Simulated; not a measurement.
wurtzite ZnO, (0001) cell, strained to ZnO -3.0% (held in plane at the lattice of ZnO strained by -3 %): strain -3.00 and -3.00 % in plane, +2.69 % along the normal after relaxing.

```xyz
4
Lattice="3.1811 0.0000 0.0000 -1.5906 2.7549 0.0000 0.0000 0.0000 5.4364" Properties=species:S:1:pos:R:3 pbc="T T T"
Zn     0.0000     1.8366     0.0300
O      0.0000     1.8366     2.0141
Zn     1.5906     0.9183     2.7482
O      1.5906     0.9183     4.7323
```

Methods: PBE (plane waves to 420 eV, PAW); r2SCAN (plane waves to 500 eV, PAW); PBE with spin-orbit coupling (plane waves to 420 eV, PAW); HSE06 (plane waves to 420 eV, PAW); HSE06 with spin-orbit coupling (plane waves to 420 eV, PAW). Geometries and values that name no level are of the first. Values not marked SOC have no spin–orbit coupling; PBE gaps are too small against experiment. Its k-point mesh 12×12×6, Fermi–Dirac width 0.01 eV. HSE06 ran on meshes of its own (9×9×4, 6×6×3); its edges and gaps are taken over the mesh and over extra points off it, mostly where PBE has its edges.

All levels ran on one geometry.

```csv
level,mesh,gap (eV),valence edge over the mean potential (eV),conduction edge (eV)
PBE,12×12×6,0.70,3.48,4.17
r2SCAN,12×12×6,1.13,3.10,4.23
HSE06,9×9×4,…,…,…
PBE+SOC,12×12×6,0.68,3.49,4.17
HSE06+SOC,6×6×3,…,…,…
```

**Question.** Some entries are withheld; supply them.

**Answer.** 
- HSE06, gap (eV): 2.39
- HSE06, valence edge over the mean potential (eV): 2.20
- HSE06, conduction edge (eV): 4.60
- HSE06+SOC, gap (eV): 2.39
- HSE06+SOC, valence edge over the mean potential (eV): 2.21
- HSE06+SOC, conduction edge (eV): 4.60
